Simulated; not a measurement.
We look at the reaction energy. Reaction: 1/2 SnO2 (rutile) + H2 (gas) → 1/2 Sn (white tin) + H2O (gas). The sign is products less reactants.

Sn (white tin, I4₁/amd), 2 atoms in the cell, k-point mesh 22×22×22 on the run's own vectors. Conventional cell: a = b = 5.9457 Å, c = 3.2170 Å, α = β = γ = 90.00°.

SnO2 (rutile, P4₂/mnm), 6 atoms in the cell, k-point mesh 10×8×8 on the run's own vectors.
```cif
data_O4Sn2
_chemical_formula_sum 'Sn2 O4'
_space_group_name_H-M_alt 'P 1'
_space_group_IT_number 1
_cell_length_a 3.23824
_cell_length_b 4.82718
_cell_length_c 4.82718
_cell_angle_alpha 90.000
_cell_angle_beta 90.000
_cell_angle_gamma 90.000
loop_
_space_group_symop_operation_xyz
  'x, y, z'
loop_
_atom_site_label
_atom_site_type_symbol
_atom_site_fract_x
_atom_site_fract_y
_atom_site_fract_z
_atom_site_occupancy
Sn1 Sn 0.50000 0.50000 0.50000 1
Sn2 Sn 0.00000 0.00000 0.00000 1
O1 O 0.50000 0.19342 0.80658 1
O2 O 0.50000 0.80658 0.19342 1
O3 O 0.00000 0.69342 0.69342 1
O4 O 0.00000 0.30658 0.30658 1
```

An isolated H2O molecule (singlet) in a box of 11 × 13 × 13 Å.

An isolated H2 molecule (singlet) in a box of 11 × 11 × 13 Å.

All numbers come from an electronic-structure code, plane waves with PAW, the program's default PAW set, cutoff 420 eV, 500 eV for r2SCAN. The structures are at rest with PBE; other levels are single points on them. HSE06 runs on coarser k-point meshes, mended by the PBE difference between the two meshes. Some cells are metallic or hold partly filled levels, where a hybrid on a coarse mesh is less sure. Neutral cells; Fermi-Dirac smearing of at most 0.10 eV in the solids, energies taken to zero width. The lattices are those relaxed with PBE, so at other levels the solids can be strained, which adds to the spread. A dispersion term (D3(BJ), or D4 for r2SCAN) was computed beside these levels and is taken off wherever the name lacks it. Static lattices, no vibrational contributions. The structures are the rest points that the relaxations reached, not proven lowest. Spin-orbit coupling is left out.

Question: Estimate the value that r2SCAN returns for this input.

Answer: 0.36 eV, for 1/2 SnO2 (rutile) + H2 (gas) → 1/2 Sn (white tin) + H2O (gas).

Question: What do the other levels give, and how wide is the spread?

Answer: 
```tsv
Level	value (eV)	less r2SCAN
HSE06	-0.05	-0.41
```

The levels span 0.41 eV, from HSE06 (-0.05) to r2SCAN (0.36).
